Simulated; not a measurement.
Consider La2O3 (space group P-3m1, No. 164).

```
CELL_PARAMETERS angstrom
      3.90646     0.00000     0.00000
     -1.95323     3.38309     0.00000
      0.00000     0.00000     6.03942
ATOMIC_POSITIONS crystal
  La 0.33333 0.66667 0.24534
  La 0.66667 0.33333 0.75466
  O  0.00000 0.00000 0.00000
  O  0.33333 0.66667 0.64608
  O  0.66667 0.33333 0.35392
```

Cartesian axes are those of the cell as printed.

Level of theory: PBEsol, PAW, 420 eV (no spin-orbit coupling), earlier PAW set.

Strains are applied to the cell and any free atomic positions relax; under biaxial strain the out-of-plane vector relaxes too.

One change was made to it. Results:

```tsv
quantity	base	after
band gap	3.77 eV	3.60 eV
gap character	indirect, between H and A (nearer H) → K	indirect, K → M
pressure (mean of the normal stresses, compression positive)	0.01 GPa	27.97 GPa
```

Which of these changes matches the shifts?
A. isotropic strain −5.33 %
B. biaxial strain −2.31 %, plane normal [001], relaxed out of plane
C. isotropic strain −4.99 %
D. strain tensor (xx, yy, zz, yz, xz, xy) = (+0.60, +0.04, +0.91, +0.32, −0.15, −1.66) %

C, isotropic strain −4.99 %. For comparison, the pressure in the other runs: strain tensor (xx, yy, zz, yz, xz, xy) = (+0.60, +0.04, +0.91, +0.32, −0.15, −1.66) % gives -1.74 GPa; isotropic strain −5.33 % gives 30.62 GPa; biaxial strain −2.31 %, plane normal [001], relaxed out of plane gives 3.97 GPa.

Whether these cells are dynamically stable was not tested. k-point labels follow each cell's own Brillouin zone.
